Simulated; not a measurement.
A run: CdSe with a change (strain tensor (xx, yy, zz, yz, xz, xy) = (−0.03, +3.29, −0.34, +1.08, +1.22, +0.05) %); plane-wave PAW DFT at the PBE level (420 eV), scalar-relativistic without spin-orbit coupling.

Input:

Input:
```yaml
crystal:
  lattice:
    - [0.0390365199, 3.2335250663, 3.1210627113]
    - [3.1348494187, 0.0348540356, 3.1252451956]
    - [3.0986012217, 3.2014593535, 0.0711022327]
  atoms:
    - { symbol: Se, position: [0.75, 0.75, 0.75] }
    - { symbol: Cd, position: [0, 0, 0] }
basis: { ecutwfc: 420, ecutrho_ratio: 4, xc_grid: 2, fft_grid_basis: typed }
kpoints: { mp_grid: { grid: [9, 9, 9] } }
hamiltonian:
  xc: pbe
  dispersion: none
  pseudopotentials: { kind: paw }
scf: { occupations: { method: fermi_dirac, width: 0.05 }, convergence: { dr2_threshold: 0.0000000002 } }
relax: { f_tol: 0.005, max_steps: 50 }
output: { forces: true, stress: true }
checkpoint: { write: state.ck, write_every: 1000 }
```

Output (explanatory and most iteration lines left out):

```
Relaxation: its limit of steps is 50 (relax.max_steps)
Pseudopotential: Se, paw, valence charge 16
Pseudopotential: Cd, paw, valence charge 20
Crystal: 2 atoms, lattice volume = 61.188 Å³
Basis set: ecut = 420 eV, 1211 PW (Γ), exchange–correlation on 64×60×60 points (8 copies of the dense FFT grid, shifted against one another)
Bands: 22, of which v1, the nominal top of the filled ones, is band 18 counted from 1 (17 counted from 0)
Symmetry: 1 space group operations
Space group: P1 (ITA 1), of the structure as read, at distance tolerance 3.9e-5 Å
k-points: 365 of 729 (time reversal used)
Functional: x = pbe(κ = 0.804, μ = 0.2195149727645171), c = pbe(β = 0.06672455060314922)
SCF iter   1: F=—  HF=-13724.780089 eV  |F-HF|=—  |Δ(HF+E_count)|=         —  Δρ=1.21e-3  dr2=1.92e-3  ethr=1.77e-3  ⟨swp⟩=5.8  Hψ=34721  notcnv=0
SCF iter   2: F=—  HF=-13724.780292 eV  |F-HF|=—  |Δ(HF+E_count)|=   2.03e-4  Δρ=4.33e-4  dr2=1.08e-4  ethr=5.35e-6  ⟨swp⟩=2.0  Hψ=15444  notcnv=0
SCF 1 converged in 7 iterations: F = -13724.780374 eV  dr2 = 8.53e-11
relax step   1: F+E_penalty+E_count = -13724.78037400 eV  Δ(F+E_penalty+E_count) = +0.000e0 eV  max|allowed force component| = 1.010e-1 eV/Å  Δτ_max = 0.0000 Å  (7 SCF iters, accepted)
Crystal: 2 atoms, lattice volume = 61.188 Å³
SCF iter   1: F=—  HF=-13724.783410 eV  |F-HF|=—  |Δ(HF+E_count)|=         —  Δρ=2.16e-3  dr2=1.92e-3  ethr=5.14e-6  ⟨swp⟩=2.0  Hψ=28220  notcnv=0
SCF iter   2: F=—  HF=-13724.782705 eV  |F-HF|=—  |Δ(HF+E_count)|=   7.05e-4  Δρ=6.55e-4  dr2=1.27e-4  ethr=5.14e-6  ⟨swp⟩=2.0  Hψ=11748  notcnv=0
SCF 2 converged in 8 iterations: F = -13724.782709 eV  dr2 = 7.94e-12
relax step   2: F+E_penalty+E_count = -13724.78270941 eV  Δ(F+E_penalty+E_count) = -2.335e-3 eV  max|allowed force component| = 6.046e-3 eV/Å  Δτ_max = 0.0190 Å  (8 SCF iters, accepted)
Crystal: 2 atoms, lattice volume = 61.188 Å³
SCF iter   1: F=—  HF=-13724.782719 eV  |F-HF|=—  |Δ(HF+E_count)|=         —  Δρ=1.37e-4  dr2=7.79e-6  ethr=2.14e-7  ⟨swp⟩=2.1  Hψ=18626  notcnv=0
SCF iter   2: F=—  HF=-13724.782714 eV  |F-HF|=—  |Δ(HF+E_count)|=   5.41e-6  Δρ=4.08e-5  dr2=4.96e-7  ethr=2.16e-8  ⟨swp⟩=2.0  Hψ=13869  notcnv=0
SCF 3 converged in 6 iterations: F = -13724.782720 eV  dr2 = 1.16e-11
relax step   3: F+E_penalty+E_count = -13724.78271973 eV  Δ(F+E_penalty+E_count) = -1.031e-5 eV  max|allowed force component| = 1.271e-4 eV/Å  Δτ_max = 0.0012 Å  (6 SCF iters, accepted)
SCF converged after 6 iterations
Free energy (F): -13724.782720 eV
Internal energy: -13724.782645 eV  (E = F + TS)
E sigma→0 (E₀):  -13724.782683 eV
Entropy (-TS):   -0.000074 eV (-0.037 meV/atom)
Fermi energy:    6.606011 eV
--- Forces (eV/Å), atoms counted from 1 ---
  atom   1  Se     0.00002926     0.00002800     0.00012738
  atom   2  Cd    -0.00002741    -0.00002575    -0.00012677
--- Stress (GPa, compression-positive) ---
       -1.025704      -0.032522      -0.535129
       -0.032522      -1.678785      -0.459770
       -0.535129      -0.459770      -0.971563
  P = ⅓ Tr σ = -1.2254 GPa (-12.254 kbar)
--- Relaxed structure (3 steps of the walk, 3 accepted, 0 SCFs on fresh bases) ---
  atoms:
    - { symbol: Se, position: [0.750185766136483, 0.7497578737054582, 0.7540219495959176] }
    - { symbol: Cd, position: [-0.00018576613648307527, 0.00024212629454178666, -0.004021949595917423] }
```

Whether these cells are dynamically stable was not tested. The cell was made from CdSe in the zinc blende structure (space group F-43m, No. 216) by this change: strain tensor (xx, yy, zz, yz, xz, xy) = (−0.03, +3.29, −0.34, +1.08, +1.22, +0.05) %.
